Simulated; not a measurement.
Step 1 of the relaxation of Hf vacancy + 2 H in polar orthorhombic HfO2, charge −2: positions (Å) and forces (eV/Å). Calculation: PBE, PAW (plane waves to 420 eV). 2×2×2 shifted k-points, no spin polarisation. The relaxation began from host sites, with small random moves. Other starts of this defect can end lower.

```
97
Lattice="10.5877 0.0000 0.0000 0.0000 10.1382 0.0000 0.0000 0.0000 10.2024" Properties=species:S:1:pos:R:3:forces:R:3 pbc="T T T"
Hf     2.4636     1.4023     3.8990   -1.7510   -0.9351   -2.8764
Hf     2.8643     3.7084     1.2828   -2.9140   -2.0871    0.2336
Hf     5.1222     3.7180     3.8807   -0.7708   -0.2094   -0.5275
O      0.7174     0.3699     3.1947   -0.3009   -1.6241    1.8150
O      1.2648     2.7504     0.0612    0.7752    1.4684   -1.5276
O      1.4815     2.6962     2.5734   -0.1135    1.6023    1.4816
O      1.8865     0.3468     0.6269    1.6300   -1.6629   -1.0152
O      3.3593     4.7259     3.1505    0.3236    0.4360    0.3364
O      3.8554     2.3402     0.0418    1.0833    0.0305   -0.1588
O      4.0828     2.3374     2.5955    0.6932    0.4015    0.2851
O      4.5750     4.7231     0.5853    0.6515    0.5670   -0.1388
Hf     0.1733     1.3409     6.4229    0.7261    0.5624    0.0508
Hf     2.4445     1.3248     9.0187   -1.1738    0.7790    2.4332
Hf     2.8143     3.7210     6.4296   -0.2797   -0.5956    0.3526
Hf     5.1261     3.7156     8.9798   -0.1416   -0.8136    0.1038
O      0.7663     0.3231     8.2610   -1.0871   -0.4170   -0.8911
O      1.2165     2.7168     5.1535   -0.4162    0.4241    0.1834
O      1.4419     2.7228     7.6952   -0.1321   -0.1914   -0.5912
O      1.9396     0.3398     5.6853   -0.0104   -0.3216    0.8122
O      3.3587     4.7277     8.2338    0.2019    0.2038    0.0138
O      3.8579     2.3455     5.1393    0.6200    0.3940    0.5769
O      4.0830     2.3379     7.6954    0.4239    0.2474   -0.2187
O      4.5839     4.7229     5.6842    0.2538    0.2831    0.1456
Hf     0.1790     6.4152     1.3162    0.1663   -0.4718   -0.3428
Hf     2.4726     6.4213     3.8633    0.2539   -0.2640   -0.1933
Hf     2.7607     8.8000     1.3239   -0.2786    2.6420   -0.4654
Hf     5.1276     8.7824     3.8745   -0.8850    0.5308   -0.7200
O      0.7155     5.4056     3.1474   -0.1476    0.3076   -0.0591
O      1.2124     7.7917     0.0557   -0.3847   -0.3830   -0.4442
O      1.4288     7.7904     2.5900   -0.2100   -0.5779    0.3335
O      1.9358     5.4058     0.5843   -0.1657    0.7979    0.0442
O      3.3684     9.7966     3.1408    0.4015   -0.2778    0.3795
O      3.8630     7.4236     0.0464    0.0768   -0.2661   -0.1853
O      4.0846     7.4176     2.5897    0.2184   -0.3475    0.3422
O      4.5783     9.8040     0.5913    0.1567   -0.2914   -0.2923
Hf     0.1668     6.4132     6.4263    0.3367   -0.6122    0.1132
Hf     2.4830     6.4215     8.9733   -0.2573   -0.3774    0.3646
Hf     2.8179     8.7894     6.4137    0.0906    0.6908    0.2130
Hf     5.1167     8.7814     8.9695   -0.3460    0.7910    0.5212
O      0.7200     5.4156     8.2460    0.0026    0.4754   -0.2746
O      1.2216     7.7888     5.1483    0.1361   -0.2859    0.3826
O      1.4403     7.7928     7.7045   -0.1228    0.0692   -0.2005
O      1.9389     5.4040     5.6925   -0.1302    0.3142   -0.0741
O      3.3661     9.7916     8.2380    0.3284   -0.5496   -0.3911
O      3.8607     7.4169     5.1568    0.1064   -0.2072   -0.1177
O      4.0806     7.4236     7.6960    0.1631   -0.2953   -0.1629
O      4.5835     9.7943     5.6834    0.2128    0.0391    0.1046
Hf     5.4685     1.3418     1.3245   -0.4634   -0.1145   -0.6003
Hf     7.7289     1.3543     3.9170    0.6605   -1.2110   -1.1677
Hf     8.1129     3.7311     1.3801    0.1578   -0.8783   -2.6723
Hf    10.4187     3.7135     3.8122    1.9084   -0.9268    0.2831
O      6.0060     0.3365     3.1349    0.2141   -0.0199    0.6070
O      6.4992     2.7225     0.0509   -0.0919    0.2793   -0.0873
O      6.7230     2.7197     2.5904    0.0718    0.0776    0.7744
O      7.1886     0.3727     0.6244    0.9622   -0.8332   -0.2739
O      8.6539     4.7265     3.1505    0.1032   -0.1392    0.1415
O      9.1974     2.3763     0.0184   -2.1961    0.2040   -0.2699
O      9.3204     2.3274     2.5789    1.5555   -0.5901   -0.9627
O      9.8552     4.6834     0.5541    0.1571    1.6735    1.2586
Hf     5.4727     1.3515     6.4162   -0.7443    0.0039    0.7653
Hf     7.8202     1.3374     8.9458   -0.0793    1.4149    1.8741
Hf     8.1151     3.7277     6.4247    0.4265   -0.0818    0.5211
Hf    10.4120     3.6978     9.0291    1.4723   -1.9719    1.1656
O      6.0096     0.3442     8.2344    0.0315   -0.1841   -0.1947
O      6.5151     2.7210     5.1518    0.0007    0.0803   -0.0546
O      6.7322     2.7179     7.7042    0.0840    0.1347   -0.3391
O      7.2313     0.3487     5.6980    0.0749   -0.1980    0.0086
O      8.6624     4.7263     8.2428   -0.5201    0.5091   -0.4196
O      9.1531     2.3519     5.1546   -0.1877    0.0191   -0.3856
O      9.3697     2.3399     7.6939    0.0007   -0.2356   -0.5037
O      9.8700     4.7307     5.6861    0.0379    0.0771   -0.1515
Hf     5.4581     6.4188     1.3245   -0.1302    0.2410   -0.2337
Hf     7.7689     6.4269     3.8677    0.0572    0.3456    0.0281
Hf     8.1601     8.7511     1.3273   -0.8519    1.2976    0.2960
Hf    10.4646     8.7984     3.9043    0.3123    2.3485   -1.7558
O      6.0098     5.4040     3.1383    0.2079    0.0924    0.0399
O      6.5037     7.8003     0.0487    0.1264   -0.2959   -0.0406
O      6.7364     7.7912     2.5973   -0.1317   -0.2718    0.1334
O      7.2361     5.4077     0.5890   -0.1843    0.2893    0.0383
O      8.6629     9.7647     3.0909   -0.5071    0.6803    0.8741
O      9.1570     7.4152     0.0553    0.2120   -0.1960   -0.4364
O      9.3704     7.4124     2.6050    0.0585   -0.5367   -0.1186
O      9.8815     9.7364     0.5826   -0.1725   -0.0040   -0.1452
Hf     5.4706     6.4265     6.4199   -0.3456   -0.2434    0.1266
Hf     7.7643     6.4171     8.9652    0.1864   -0.4091    0.3485
Hf     8.1221     8.7866     6.4212    0.0158   -0.0175   -0.0727
Hf    10.4444     8.7797     8.9214    0.6171    0.4796    0.9231
O      6.0153     5.4114     8.2444   -0.0332    0.1838   -0.1385
O      6.5038     7.7886     5.1555    0.2191    0.0109   -0.0054
O      6.7361     7.7929     7.6961    0.0551   -0.0524   -0.1056
O      7.2224     5.4176     5.6955    0.0193   -0.0060   -0.1179
O      8.6495     9.8021     8.2475    0.4674   -0.7953   -0.4407
O      9.1484     7.4215     5.1504   -0.1916   -0.2022    0.2271
O      9.3826     7.4139     7.6951   -0.2080    0.1124   -0.0768
O      9.8795     9.7909     5.6985   -0.3767   -0.1911    0.5234
H     -0.2916     0.4110     0.9577    0.2822   -0.7223   -0.4995
H     -0.5538     1.8906     1.9548   -1.3528    0.7811    1.5542
```

The cell's energy here lies 2.82 eV above the relaxed end, reached after 10 steps.
